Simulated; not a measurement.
# GeO2, response to strain

Start from GeO2 in the rutile structure (space group P4_2/mnm, No. 136).

```
CELL_PARAMETERS angstrom
      4.41237     0.00000     0.00000
      0.00000     4.41237     0.00000
      0.00000     0.00000     2.87084
ATOMIC_POSITIONS crystal
  Ge 0.00000 0.00000 0.00000
  Ge 0.50000 0.50000 0.50000
  O  0.30603 0.30603 0.00000
  O  0.80603 0.19397 0.50000
  O  0.19397 0.80603 0.50000
  O  0.69397 0.69397 0.00000
```

Cartesian axes are those of the cell as printed.

Strains are applied to the cell and any free atomic positions relax; under biaxial strain the out-of-plane vector relaxes too.

Level of theory: r2SCAN (PAW, spin-orbit coupling left out), earlier PAW set.

Candidates:
(a) strain tensor (xx, yy, zz, yz, xz, xy) = (−0.46, +0.62, +0.37, +1.58, −1.25, +0.14) %
(b) biaxial strain −0.37 %, plane normal [001], relaxed out of plane
(c) uniaxial strain ε_xx = +2.49 %

For the base:

```
Quantity   Result
--------  -------
Band gap  2.49 eV
```

Order them by band gap, lowest first.

(c) uniaxial strain ε_xx = +2.49 % (2.25 eV), (a) strain tensor (xx, yy, zz, yz, xz, xy) = (−0.46, +0.62, +0.37, +1.58, −1.25, +0.14) % (2.40 eV), (b) biaxial strain −0.37 %, plane normal [001], relaxed out of plane (2.53 eV)

No phonon test of stability was made.
